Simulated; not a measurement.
End structure of CO on the 1x1 (111) surface of rock-salt TiN (cut with top plane N), one in a 2x2 cell, started at the site 'top N':

Host crystal: rock-salt TiN, a metal or without a clear band gap (PBE).

```yaml
crystal:
  lattice:
    - [6.00603, 0.00000, 0.00000]
    - [-3.00301, 5.20137, 0.00000]
    - [0.00000, 0.00000, 26.50000]
  atoms:
    - { symbol: N, position: [0.33333, 0.16667, 0.37010] }
    - { symbol: N, position: [0.33333, 0.66667, 0.37010] }
    - { symbol: N, position: [0.83333, 0.16667, 0.37010] }
    - { symbol: N, position: [0.83333, 0.66667, 0.37010] }
    - { symbol: Ti, position: [0.16667, 0.33333, 0.39923] }
    - { symbol: Ti, position: [0.16667, 0.83333, 0.39923] }
    - { symbol: Ti, position: [0.66667, 0.33333, 0.39923] }
    - { symbol: Ti, position: [0.66667, 0.83333, 0.39923] }
    - { symbol: N, position: [0.00000, 0.00000, 0.45713] }
    - { symbol: N, position: [0.00000, 0.50000, 0.45713] }
    - { symbol: N, position: [0.50000, 0.00000, 0.45713] }
    - { symbol: N, position: [0.50000, 0.50000, 0.45713] }
    - { symbol: Ti, position: [0.33333, 0.16667, 0.50000] }
    - { symbol: Ti, position: [0.33333, 0.66667, 0.50000] }
    - { symbol: Ti, position: [0.83333, 0.16667, 0.50000] }
    - { symbol: Ti, position: [0.83333, 0.66667, 0.50000] }
    - { symbol: N, position: [0.16664, 0.33336, 0.54287] }
    - { symbol: N, position: [0.16664, 0.83328, 0.54287] }
    - { symbol: N, position: [0.66672, 0.33336, 0.54287] }
    - { symbol: N, position: [0.66667, 0.83333, 0.54289] }
    - { symbol: Ti, position: [0.00001, 0.00001, 0.60072] }
    - { symbol: Ti, position: [0.00000, 0.50000, 0.60073] }
    - { symbol: Ti, position: [0.49999, 0.00001, 0.60072] }
    - { symbol: Ti, position: [0.49999, 0.49999, 0.60072] }
    - { symbol: N, position: [0.33333, 0.16667, 0.62982] }
    - { symbol: N, position: [0.33330, 0.66665, 0.62990] }
    - { symbol: N, position: [0.83335, 0.16670, 0.62990] }
    - { symbol: N, position: [0.83335, 0.66665, 0.62990] }
    - { symbol: C, position: [0.33333, 0.16667, 0.78006] }
    - { symbol: O, position: [0.33333, 0.16667, 0.82291] }
```

Model: 30-atom slab, 6.9 Å thick at the start under the adsorbate (thin: gaps and levels are the slab's own), 5x5x1 mesh, Fermi-Dirac 0.1 eV, dipole correction, single point; on the structure that PBE left under its start's symmetry; no spin, no spin-orbit, no U, no dispersion correction. At the end no host atom lies within bonding distance. In PBE it is, or lies within 0.03 eV of, the lowest of the starts that converged; the order may differ at this level.

A negative adsorption energy means that the adsorbate is more stable on the surface than in its reference.

Q: Estimate the adsorption energy against CO(g) at the same level that r2SCAN, at the PBE geometry returns for this input.

A: -0.002 eV

Q: Give the change of the step from the bottom to the top vacuum level, against the clean slab at the level r2SCAN, at the PBE geometry.

A: -0.15 eV

Q: What highest filled level below the top vacuum level does r2SCAN, at the PBE geometry give?

A: 7.90 eV

Q: What gap of the slab on its k-mesh does r2SCAN, at the PBE geometry give?

A: 1.34 eV
